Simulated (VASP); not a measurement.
## InP: energy against strain

InP (zinc blende, F-43m, 24.741 Å³/atom and stress up to 0.01 GPa in the relaxed cell, cube axes along x, y and z) under an equal strain ε along x and y, with z held. LDA in VASP (plane waves, PAW), 480 eV, 10×10×10 Γ-centred mesh, Gaussian smearing 0.05 eV; ions are relaxed, or left where forces stay under 0.02 eV/Å, within the symmetry of each cell.

Here s stands for strain and y for E less E0.

| strain (%) | E less E0 (meV/atom) |
|---|---|
| -1.50 | 5.89 |
| -1.00 | 2.64 |
| -0.50 | 0.69 |
| 0.00 | 0.00 |
| 0.50 | 0.53 |
| 1.00 | 2.23 |
| 1.50 | 5.06 |
| 3.00 | ? |

Task: Fit y against s with a parabola, and predict the withheld value at s = 3.00.

Result: Least squares gives y = 0.001 - 0.2479·s + 2.4329·s². Residuals (row less fit): 0.043, -0.042, -0.043, -0.001, 0.045, 0.044, -0.043; standard error 0.053 (degrees of freedom: 4). Twice the quadratic coefficient over the volume, 2 × 2.4329 meV × 10⁴ × 0.1602 / 24.741 Å³, is the elastic constants 2(C11 + C12) = 315 ± 3 GPa (± standard error of the fit, which holds the terms cut off). At the withheld row, y = 0.001 - 0.2479 × 3.0 + 2.4329 × 3.0² = 21.153 meV/atom. The calculation gives 19.91 meV/atom, 1.243 meV/atom below the prediction (6.2 % of the range of y in the table). The row lies outside the fitted rows, so this is an extrapolation. From the scatter of the fitted rows alone, a prediction at this place has a standard error of 0.203 meV/atom, so the miss is 6.1 times that.

A polynomial of degree 3 through the 12 other runs of the series gives 19.89 there, so most of the miss is curvature that the fit leaves out. Rows are the converged runs of the series near zero and its far end; series whose fitted rows scatter by over a few per cent of the range, as at a crossing or softening among them, aren't shown in this form, nor equations of state whose B0' disagrees with the runs' pressures. Most that stay on the fit to the last digits aren't either.
